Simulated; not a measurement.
GaN in the zinc blende type, held in plane at the (110) lattices named and relaxed along the normal at PBE; compressive side. Left out are strains over 5 %, unequal in-plane strains and gaps under 0.1 eV.

Computed with PBE (plane waves to 420 eV, PAW). No spin–orbit coupling; PBE gaps are too small against experiment.

```json
[
 {"in-plane lattice of": "SiC", "in-plane strain (%)": "-3.710", "PBE gap (eV)": "1.63"},
 {"in-plane lattice of": "AlN", "in-plane strain (%)": "-3.200", "PBE gap (eV)": "1.64"},
 {"in-plane lattice of": "GaN -2 %", "in-plane strain (%)": "-2.000", "PBE gap (eV)": "1.62"},
 {"in-plane lattice of": "SiC +2 %", "in-plane strain (%)": "-1.780", "PBE gap (eV)": "1.62"},
 {"in-plane lattice of": "GaN -1 %", "in-plane strain (%)": "-1.000", "PBE gap (eV)": "1.59"},
 {"in-plane lattice of": "BP", "in-plane strain (%)": "0", "PBE gap (eV)": "1.54"}
]
```

Q: Does y = a + b x describe these rows, with x the second column and y the third?

A: Poorly. Fitted to all rows but the one at x = -3.200, it gives a = 1.560 and b = -0.0235 and misses them by 0.016 (root mean square), 17 % of their range.
